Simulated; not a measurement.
**ZrCl3 (P6₃/mcm, No. 193; cell taken from a computed entry)**

Method: r²SCAN+rVV10 (plane waves, PAW).

Numerical settings: plane-wave cutoff 500 eV, 12×12×8 k mesh (along the axes of the cell as run), Fermi–Dirac smearing 0.05 eV, scalar-relativistic PAW data made under PBE.

Cell (relaxed at this level):

```
CELL_PARAMETERS angstrom
      6.34154     0.00000     0.00000
     -3.17077     5.49193     0.00000
      0.00000     0.00000     6.01497
ATOMIC_POSITIONS crystal
  Zr 0.00000 0.00000 0.50000
  Zr 0.00000 0.00000 0.00000
  Cl 0.67624 0.00000 0.75000
  Cl 0.32376 0.00000 0.25000
  Cl 0.67624 0.67624 0.25000
  Cl 0.32376 0.32376 0.75000
  Cl 0.00000 0.67624 0.75000
  Cl 0.00000 0.32376 0.25000
```

band gap: zero (no gap), run without spin polarisation; magnetic states of the d¹ Zr(III) chains were not tried

Note: the relaxation could not lower the start's symmetry, so the cell can be a saddle point above a distorted one.

Spin–orbit coupling is not included.

The computed numbers hold no vibrational or temperature effects.
